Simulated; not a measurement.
SnSe2, response to strain

The reference is SnSe₂ in the CdI2 type structure (space group P-3m1, No. 164; a = 3.8403 Å, c = 6.0057 Å; layered, stacked along the Cartesian z axis). Axes: x lies along a and z along c of the hexagonal cell.

Strains are applied to the cell and any free atomic positions relax; under stress the whole cell relaxes.

Calculations: PBE-D3(BJ), without spin-orbit coupling.

Candidates:
(a) uniaxial strain ε_xx = +2.95 %
(b) uniaxial stress, 2 GPa compression along x
(c) isotropic strain +5.02 %

Base values:

| Item | Value |
|---|---|
| Band gap | 0.36 eV |

### Question
Order them by band gap, lowest first.

### Answer
(a) uniaxial strain ε_xx = +2.95 % (0.22 eV), (c) isotropic strain +5.02 % (0.29 eV), (b) uniaxial stress, 2 GPa compression along x (0.39 eV)

Beyond what the load breaks, stability against distortions was not tested. The zero or small gap of SnSe2 under uniaxial strain ε_xx = +2.95 % and SnSe2 under isotropic strain +5.02 % can change with the level of theory.
